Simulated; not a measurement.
Starting structure for the (115) surface of silicon, 2 pairs of surface atoms bonded, one H, on a paired Si at depth 0.0 Å (bottom of the slab: built like the top, H on every dangling bond, free).

```yaml
crystal:
  lattice:
    - [7.73575, 0.00000, 0.00000]
    - [1.93394, 10.04903, 0.00000]
    - [0.00000, 0.00000, 31.50000]
  atoms:
    - { symbol: Si, position: [0.10077, 0.00000, 0.30366] }
    - { symbol: Si, position: [0.39923, 0.00000, 0.30366] }
    - { symbol: Si, position: [0.44444, 0.22222, 0.32873] }
    - { symbol: Si, position: [0.94444, 0.22222, 0.32873] }
    - { symbol: Si, position: [0.19336, 0.62963, 0.33708] }
    - { symbol: Si, position: [0.49182, 0.62963, 0.33708] }
    - { symbol: Si, position: [0.53704, 0.85185, 0.36215] }
    - { symbol: Si, position: [0.03704, 0.85185, 0.36215] }
    - { symbol: Si, position: [0.18519, 0.25926, 0.37050] }
    - { symbol: Si, position: [0.68519, 0.25926, 0.37050] }
    - { symbol: Si, position: [0.62963, 0.48148, 0.39557] }
    - { symbol: Si, position: [0.12963, 0.48148, 0.39557] }
    - { symbol: Si, position: [0.27778, 0.88889, 0.40392] }
    - { symbol: Si, position: [0.77778, 0.88889, 0.40392] }
    - { symbol: Si, position: [0.72222, 0.11111, 0.42898] }
    - { symbol: Si, position: [0.22222, 0.11111, 0.42898] }
    - { symbol: Si, position: [0.37037, 0.51852, 0.43734] }
    - { symbol: Si, position: [0.87037, 0.51852, 0.43734] }
    - { symbol: Si, position: [0.81481, 0.74074, 0.46240] }
    - { symbol: Si, position: [0.31481, 0.74074, 0.46240] }
    - { symbol: Si, position: [0.46296, 0.14815, 0.47076] }
    - { symbol: Si, position: [0.96296, 0.14815, 0.47076] }
    - { symbol: Si, position: [0.90741, 0.37037, 0.49582] }
    - { symbol: Si, position: [0.40741, 0.37037, 0.49582] }
    - { symbol: Si, position: [0.55556, 0.77778, 0.50418] }
    - { symbol: Si, position: [0.05556, 0.77778, 0.50418] }
    - { symbol: Si, position: [0.00000, 0.00000, 0.52924] }
    - { symbol: Si, position: [0.50000, 0.00000, 0.52924] }
    - { symbol: Si, position: [0.64815, 0.40741, 0.53760] }
    - { symbol: Si, position: [0.14815, 0.40741, 0.53760] }
    - { symbol: Si, position: [0.09259, 0.62963, 0.56266] }
    - { symbol: Si, position: [0.59259, 0.62963, 0.56266] }
    - { symbol: Si, position: [0.74074, 0.03704, 0.57102] }
    - { symbol: Si, position: [0.24074, 0.03704, 0.57102] }
    - { symbol: Si, position: [0.18519, 0.25926, 0.59608] }
    - { symbol: Si, position: [0.68519, 0.25926, 0.59608] }
    - { symbol: Si, position: [0.83333, 0.66667, 0.60443] }
    - { symbol: Si, position: [0.33333, 0.66667, 0.60443] }
    - { symbol: Si, position: [0.27778, 0.88889, 0.62950] }
    - { symbol: Si, position: [0.77778, 0.88889, 0.62950] }
    - { symbol: Si, position: [0.92593, 0.29630, 0.63785] }
    - { symbol: Si, position: [0.42593, 0.29630, 0.63785] }
    - { symbol: Si, position: [0.26960, 0.51852, 0.67244] }
    - { symbol: Si, position: [0.97114, 0.51852, 0.65339] }
    - { symbol: Si, position: [0.01852, 0.92593, 0.67127] }
    - { symbol: Si, position: [0.51852, 0.92593, 0.67127] }
    - { symbol: Si, position: [0.36219, 0.14815, 0.69634] }
    - { symbol: Si, position: [0.06373, 0.14815, 0.69634] }
    - { symbol: H, position: [0.05354, 0.97582, 0.25920] }
    - { symbol: H, position: [0.45856, 0.97582, 0.25920] }
    - { symbol: H, position: [0.42130, 0.31479, 0.29218] }
    - { symbol: H, position: [0.92130, 0.31479, 0.29218] }
    - { symbol: H, position: [0.14613, 0.60545, 0.29262] }
    - { symbol: H, position: [0.55115, 0.60545, 0.29262] }
    - { symbol: H, position: [0.40943, 0.17233, 0.74080] }
```

Method: PBE (plane waves to 420 eV, PAW).

Slab: 55 atoms, 15.2 Å thick at the start with caps and adatoms; k 4x3x1, smearing 0.025 eV, dipole-corrected; 8 atoms held, the rest relaxed; no symmetry held; spin-polarised, no spin-orbit, no U. Held atoms (counted from 1): 21, 22, 23, 24, 25, 26, 27, 28.

Question: Which atoms move most when this structure relaxes, how far, and what energy is gained?

Answer: the energy falls by 2.53 eV. In PBE it is, or lies within 0.01 eV a 1x1 cell of, the lowest of the 2 structures of its composition computed so far; subsurface sites and larger cells were not tried. Moves over a fifth of the largest (Å, atoms counted from 1):

```csv
atom,Δx,Δy,Δz
Si45,0.18,0.48,-0.39
Si44,0.26,-0.17,-0.26
H55,0.26,0.11,-0.20
Si43,0.19,0.00,-0.26
H53,-0.19,-0.10,0.21
H49,-0.19,-0.10,0.20
H50,0.15,-0.13,0.18
H54,0.14,-0.08,0.15
Si39,0.09,-0.15,-0.06
Si5,-0.06,0.04,0.15
Si41,0.10,-0.10,0.09
Si48,-0.07,0.05,0.14
Si1,-0.06,0.04,0.15
Si36,-0.01,0.04,0.14
Si2,0.05,0.01,0.13
Si6,0.05,0.03,0.13
Si38,-0.04,-0.13,0.00
Si40,0.04,0.11,0.07
Si42,-0.12,0.04,0.03
```

Path of the relaxation:

| step | E − E_final (eV) | largest force component (eV/Å) |
|---|---|---|
| 1 | 2.534 | 1.427 |
| 2 | 0.587 | 0.700 |
| 4 | 0.155 | 0.187 |
| 5 | 0.123 | 0.276 |
| 7 | 0.039 | 0.279 |
| 8 | 0.010 | 0.174 |
| 11 | 0.000 | 0.026 |
| 12 | 0.000 | 0.005 |
